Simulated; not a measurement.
Rock-salt CdSe (model structure) (like a known high-pressure phase)

The numbers are results of PBEsol (PAW), not measurements.

Numerical settings: plane-wave cutoff 500 eV, 12×12×12 k mesh, Fermi–Dirac smearing 0.05 eV, scalar-relativistic PAW data made under PBE.

Cell (relaxed at this level):

```
CELL_PARAMETERS angstrom
      0.00000     2.81371     2.81371
      2.81371     0.00000     2.81371
      2.81371     2.81371     0.00000
ATOMIC_POSITIONS crystal
  Cd 0.00000 0.00000 0.00000
  Se 0.50000 0.50000 0.50000
```

| Quantity | Value |
|---|---|
| band gap | none |

Spin–orbit coupling is not included.

Computed values are for the static lattice.

Cost on a shared machine: roughly 30 core-seconds.

A model structure was made by putting elements into a prototype or built by hand; it is no filed structure, need not be a known phase, and can be a saddle point held by its symmetry.
